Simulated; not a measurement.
# Amorphous carbon (C72)

It comes from a melt-quench run on a machine-learned potential (CHGNet), relaxed afterwards by DFT. The hot cell started wider than the set density and was brought back towards it in steps. It is the lowest in DFT energy of 2 quenches. It is a model cell: composition and starting density were chosen by hand, and all elements were melted together. No dispersion term was used. It was annealed in between by ab initio MD, 161 steps of 1.0 fs from 2475 K.

Computed with PBE, scalar-relativistic without spin-orbit coupling (plane waves to 420 eV, PAW). Geometry, pressure, stress and energy are those of the PBE run. Its sampling: a 2×2×2 Γ-centred mesh; Fermi-Dirac width 0.05 eV; no spin polarisation. The levels at the Fermi energy are partly filled. A closed spacing in one fast-quenched cell at PBE doesn't show the material to be a metal.

```json
{
  "number_of_atoms_in_the_cell": "72",
  "Density (held, not predicted)": "2.31 g/cm^3",
  "volume_per_atom": "8.64 Å³",
  "Pressure on a 2×2×2 Γ-centred mesh": "2.15 GPa",
  "Largest force and stress component on that mesh (the relaxation ran on one k-point at (1/4, 1/4, 1/4))": "0.35 eV/Å and 3.4 GPa",
  "Energy relative to graphite (lowest mix at this level among the phases computed, not always the ambient ones)": "0.407 eV/atom",
  "Gap on a 2×2×2 Γ-centred mesh (PBE)": "within the smearing (under twice its width)"
}
```

Bonds are counted up to C-C 1.72 Å.

```json
{
 "Mean coordination of C": "3.00 (2 with 2, 68 with 3, 2 with 4)",
 "Mean C-C bond": "1.436 Å (spread 0.046 Å, 108 counted)",
 "Bond angle at C": "mean 119.4°, spread 8.4°"
}
```

Its density started from a set value of 3.00 g/cm³. The quench (nominally 250 K/ps over its main leg) was far faster than any real one, so the model tends to hold more defects than a real film. One small periodic cell is one sample of the glass; other quenches scatter about these values. The volume was held where the preparation left it and the shape relaxed, at a PBE pressure of 2.2 GPa. Stress components on the final sampling reach 3.4 GPa. On a 2×2×2 Γ-centred mesh force components of up to 0.35 eV/Å stay, since the relaxation ran on one k-point at (1/4, 1/4, 1/4).
